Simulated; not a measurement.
CsCl: tensor shear ε_yz = −0.75 %

Base system: CsCl in the CsCl type structure (space group Pm-3m, No. 221; a = 4.2053 Å). Axes: x, y, z lie along the cube axes.

Now apply this change: tensor shear ε_yz = −0.75 % (engineering shear γ = -0.0150), atoms relaxed at fixed cell.

Method: PBE, spin-orbit coupling left out. Γ-centred 8×8×8 mesh, Fermi–Dirac width 0.05 eV.

```json
[
 {"quantity": "volume per atom", "base": "37.18 Å³", "changed": "37.18 Å³", "shift": "0.00 Å³"},
 {"quantity": "space group", "base": "Pm-3m (No. 221)", "changed": "Cmmm (No. 65)", "shift": "–"},
 {"quantity": "shortest interatomic distance", "base": "3.642 Å", "changed": "3.624 Å", "shift": "-0.018 Å"},
 {"quantity": "energy relative to the base (free energy F)", "base": "0 meV/atom", "changed": "+0.1 meV/atom", "shift": "+0.1 meV/atom"},
 {"quantity": "pressure (mean of the normal stresses, compression positive)", "base": "0.01 GPa", "changed": "0.01 GPa", "shift": "+0.005 GPa"},
 {"quantity": "band gap", "base": "5.01 eV", "changed": "5.01 eV", "shift": "0.00 eV"},
 {"quantity": "gap character", "base": "direct at Γ", "changed": "direct at Γ", "shift": "–"},
 {"quantity": "electron mass", "base": "0.36 mₑ (at Γ)", "changed": "0.36 mₑ (at Γ)", "shift": "–"},
 {"quantity": "valence-band top at Γ (three highest levels, from the VBM)", "base": "0.00, 0.00, 0.00 eV", "changed": "0.00, 0.00, -0.01 eV", "shift": "–"},
 {"quantity": "valley order (the lowest conduction-band minima on the path, energy above the VBM, named in the base's zone)", "base": "Γ 5.01 eV; M along ⟨110⟩ 5.89 eV", "changed": "Γ 5.01 eV; M along [011] 5.88 eV; M along [110] 5.89 eV", "shift": "–"},
 {"quantity": "stress (xx, yy, zz, yz, xz, xy; compression positive)", "base": "–", "changed": "(0.01, 0.01, 0.01, 0.07, 0.00, 0.00) GPa", "shift": "–"}
]
```

Final structure:

```yaml
crystal:
  lattice:
    - [4.20527, 0.00000, 0.00000]
    - [0.00000, 4.20527, -0.03154]
    - [0.00000, -0.03154, 4.20527]
  atoms:
    - { symbol: Cs, position: [0.00000, 0.00000, 0.00000] }
    - { symbol: Cl, position: [0.50000, 0.50000, 0.50000] }
```

Cost of the whole job for the changed cell (relaxation, final SCF and bands): very roughly 16 core-seconds.

The cells carry an imposed strain or load. Masses are band curvatures over ±0.01 Å⁻¹ around the edge. Whether these cells are dynamically stable was not tested. k-point labels follow each cell's own Brillouin zone.
